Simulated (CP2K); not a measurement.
**Convergence study of shifted k-point meshes for GaN (R3m, 2 atoms in the cell)**

```xyz
2
Lattice="3.1801 0.0000 0.0000 1.5901 2.7541 0.0000 1.5901 0.9180 2.5966" Properties=species:S:1:pos:R:3 pbc="T T T"
Ga     0.0408     0.0236     0.0167
N      1.5901     0.9180     0.6491
```

Level of theory: PBE, GPW, DZVP-MOLOPT-SR-GTH basis, GTH-PBE potentials (GTH_POTENTIALS) in CP2K 2026.2.

Base settings: CUTOFF = 600 Ry; REL_CUTOFF = 60 Ry; SMEAR/METHOD = FERMI_DIRAC; ELECTRONIC_TEMPERATURE = 232.09 K; KPOINTS/SCHEME = MONKHORST-PACK 4 4 4; GAMMA_CENTERED = T; XC_FUNCTIONAL = PBE; Ga/BASIS_SET = DZVP-MOLOPT-SR-GTH; Ga/POTENTIAL = GTH-PBE-q13; N/BASIS_SET = DZVP-MOLOPT-SR-GTH.

In this ladder: GAMMA_CENTERED = default.

Shifted meshes do not hold Γ, so a gap read on them misses any band edge there.

Only quantities that move along the ladder and can be compared are tabulated.

The starting cell has typed, rounded lattice constants, without a prior relaxation at this level. Its lattice was rescaled by up to half a per cent. One atom was moved a little off its site on purpose. Values carry the incompleteness of an atom-centred basis. In the base run, with a pressure of about 9 GPa the cell is away from its equilibrium volume at this level.

| KPOINTS/SCHEME | free energy less the last step's (meV/atom) | pressure (GPa) | largest difference of a force vector from the last step's (eV/Å) | gap on the mesh (eV) |
|---|---|---|---|---|
| MONKHORST-PACK 2 2 2 | 22.90 | 9.10 | 0.511 | 4.549 |
| MACDONALD 3 3 3 0.1666666667 0.1666666667 0.1666666667 | 0.61 | 9.00 | 0.059 | 3.569 |
| MONKHORST-PACK 4 4 4 | -0.13 | 8.99 | 0.011 | 2.995 |
| MACDONALD 5 5 5 0.1 0.1 0.1 | -0.02 | 8.99 | 0.001 | 2.646 |
| MONKHORST-PACK 6 6 6 | 0.02 | 8.99 | 0.001 | 2.419 |
| MACDONALD 7 7 7 0.07142857143 0.07142857143 0.07142857143 | 0.02 | 8.99 | 0.001 | 2.264 |
| MONKHORST-PACK 8 8 8 | 0.01 | 8.99 | 0.000 | 2.153 |
| MACDONALD 9 9 9 0.05555555556 0.05555555556 0.05555555556 | 0.01 | 8.99 | 0.000 | 2.070 |
| MONKHORST-PACK 10 10 10 | 0.00 | 8.99 | 0.000 | 2.008 |
| MACDONALD 11 11 11 0.04545454545 0.04545454545 0.04545454545 | 0.00 | 8.99 | 0.000 | 1.960 |
| MONKHORST-PACK 12 12 12 | 0.00 | 8.99 | 0.000 | 1.922 |
| MACDONALD 13 13 13 0.03846153846 0.03846153846 0.03846153846 | 0.00 | 8.99 | 0.000 | 1.892 |

Coarsest KPOINTS/SCHEME that holds the pressure within 0.1 GPa of the last step, with all finer ones: MACDONALD 3 3 3 0.1666666667 0.1666666667 0.1666666667; the step before is off by 0.11 GPa.

Coarsest KPOINTS/SCHEME that holds the forces within 0.005 eV/Å of the last step, with all finer ones: MACDONALD 5 5 5 0.1 0.1 0.1; the step before is off by 0.011 eV/Å.
